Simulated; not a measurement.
Related cells compared by their work function (top / bottom face where they differ).

Cell A: a slab of Mo (bcc, Im-3m) cut along (110), 21 atoms, oblique cell of 6.32 × 5.48 Å (28.3 Å²), symmetry Cm within 0.02 Å, 10.7 Å thick under 16 Å of vacuum, in-plane vectors held at the crystal's; planes from bottom to top: Mo4 × 5 | Cl; added, foreign or displaced atoms, above the top plane: Cl bound to 3 Mo at 2.49–2.60 Å; spin state with PBE: run without spin, k-point mesh 9×10×1.
```yaml
crystal:
  lattice:
    - [6.32223, 0.00000, 0.00000]
    - [3.16112, 4.47049, 0.00000]
    - [0.00000, 0.00000, 26.83611]
  atoms:
    - { symbol: Mo, position: [0.00112, 0.99844, 0.30171] }
    - { symbol: Mo, position: [0.50050, 0.99840, 0.30171] }
    - { symbol: Mo, position: [0.00000, 0.49995, 0.30137] }
    - { symbol: Mo, position: [0.50133, 0.49730, 0.30127] }
    - { symbol: Mo, position: [0.75065, 0.49876, 0.38097] }
    - { symbol: Mo, position: [0.25054, 0.49882, 0.38095] }
    - { symbol: Mo, position: [0.75047, 0.99908, 0.38090] }
    - { symbol: Mo, position: [0.25070, 0.99863, 0.38045] }
    - { symbol: Mo, position: [0.00026, 0.99894, 0.46481] }
    - { symbol: Mo, position: [0.50069, 0.99916, 0.46481] }
    - { symbol: Mo, position: [0.00145, 0.49711, 0.46429] }
    - { symbol: Mo, position: [0.49984, 0.50034, 0.46429] }
    - { symbol: Mo, position: [0.75183, 0.49751, 0.54889] }
    - { symbol: Mo, position: [0.25064, 0.49753, 0.54891] }
    - { symbol: Mo, position: [0.75302, 0.99405, 0.54675] }
    - { symbol: Mo, position: [0.24964, 0.00077, 0.54835] }
    - { symbol: Mo, position: [0.00743, 0.98892, 0.62924] }
    - { symbol: Mo, position: [0.50361, 0.98889, 0.62924] }
    - { symbol: Mo, position: [0.98730, 0.52541, 0.62998] }
    - { symbol: Mo, position: [0.50840, 0.48316, 0.62607] }
    - { symbol: Cl, position: [0.16809, 0.16385, 0.70075] }
```

Cell B: a slab of Mo (bcc, Im-3m) cut along (110), 6 atoms, oblique cell of 3.16 × 2.74 Å (7.1 Å²), symmetry Cm within 0.02 Å, 10.7 Å thick under 16 Å of vacuum, in-plane vectors held at the crystal's; planes from bottom to top: Mo × 5 | Cl; added, foreign or displaced atoms, above the top plane: Cl bound to 3 Mo at 2.43–2.56 Å; spin state with PBE: run without spin, k-point mesh 18×21×1.
```yaml
crystal:
  lattice:
    - [3.16112, 0.00000, 0.00000]
    - [1.58056, 2.23525, 0.00000]
    - [0.00000, 0.00000, 26.83611]
  atoms:
    - { symbol: Mo, position: [0.99923, 0.00164, 0.30143] }
    - { symbol: Mo, position: [0.49892, 0.00208, 0.38093] }
    - { symbol: Mo, position: [0.99929, 0.00141, 0.46452] }
    - { symbol: Mo, position: [0.50182, 0.99610, 0.54790] }
    - { symbol: Mo, position: [0.01576, 0.96858, 0.63014] }
    - { symbol: Cl, position: [0.35998, 0.28019, 0.70043] }
```

Computed with an electronic-structure code (plane waves, PAW), its PAW set soft_1, cutoff 420 eV, 500 eV for r2SCAN. The structures are at rest with PBE, within the held lattices; other levels are single points on them. Neutral cells; Fermi-Dirac smearing of at most 0.10 eV in the solids, energies taken to zero width. The lattices are those relaxed with PBE, so at other levels the solids can be strained, which adds to the spread. Larger cells are relaxed from a start prepared with the learned potential CHGNet till forces fall under 0.03 eV/Å, which some starts already meet. Cells are local rest points, mostly with their start's symmetry. The d electrons get no Hubbard U. Values are for these cell sizes. Spin-orbit coupling is left out. A dispersion term ran beside these levels; it doesn't touch the electrons. Vacuum level less Fermi level; the slabs are metallic.

Task: Give the work function (top / bottom face where they differ) (eV) at the level PBE, cell by cell.

Result: 
```tsv
system	PBE
A	4.43 / 4.53
B	4.24 / 4.57
```

With PBE the top face's value of A exceeds that of B by 0.19 eV.

Task: And at the other levels?

Result: 
| system | r2SCAN |
|---|---|
| A | 4.46 / 4.55 |
| B | 4.36 / 4.60 |

With r2SCAN the top face's value of A exceeds that of B by 0.1 eV.

The program is a first-principles code.
